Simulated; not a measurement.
We consider rock-salt LaS, described by r²SCAN (plane waves, PAW).

Run with plane-wave cutoff 560 eV, 16×16×16 k mesh, Fermi–Dirac smearing 0.05 eV, scalar-relativistic PAW data made under PBE.

A third-order Birch–Murnaghan fit to the energies gives V0 = 25.526 Å³/atom, B0 = 84.0 GPa, B′ = 4.5.

```csv
V (Å³/atom),P (GPa)
23.994,?
24.505,?
25.015,?
25.526,0.00
26.036,-1.59
26.547,-3.02
27.057,?
```

Question: Estimate the withheld pressures from this fit; the answers are the runs' own values.

Answer: 
- 23.994, P (GPa): 5.96
- 24.505, P (GPa): 3.76
- 25.015, P (GPa): 1.78
- 27.057, P (GPa): -4.30

The formula P = (3/2) B0 (x^(7/3) − x^(5/3)) [1 + (3/4)(B′ − 4)(x^(2/3) − 1)] with x = V0/V meets the computed pressures within 0.02 GPa when these rounded values are put in.

Only the volume was varied: the rock-salt cell has no other free parameter.

Spin–orbit coupling is not included.

Static lattice: no zero-point or thermal effects.
